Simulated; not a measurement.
A structure of Y-slab on PtS2 (a run towards one local minimum of the spacing) (PtS2 octahedral (1T); facing atoms over hollows or bridges; layers strained to one cell) off equilibrium:

```
CELL_PARAMETERS angstrom
      3.54132     0.00000     0.00000
     -1.77066     3.06688     0.00000
      0.00000     0.00000    31.79000
ATOMIC_POSITIONS crystal
  S  0.66667 0.33333 0.28311
  Pt 0.00000 0.00000 0.32180
  S  0.33333 0.66667 0.36049
  Y  0.00000 0.00000 0.45171
  Y  0.33333 0.66667 0.54011
  Y  0.00000 0.00000 0.62850
  Y  0.33333 0.66667 0.71689
```

All values below come from PBE+D3(BJ) (plane waves to 420 eV, PAW). No spin–orbit coupling. Its k-point mesh 15×15×1, Fermi–Dirac width 0.05 eV. A dipole correction is on.

Problem. What forces act on the atoms (eV/Å, in the order given)?

Solution. 
```csv
atom,Fx,Fy,Fz
S1,0.000,0.000,-0.335
Pt2,0.000,0.000,-0.035
S3,0.000,0.000,1.376
Y4,0.000,0.000,-0.962
Y5,0.000,0.000,-0.182
Y6,0.000,0.000,0.155
Y7,0.000,0.000,-0.017
```
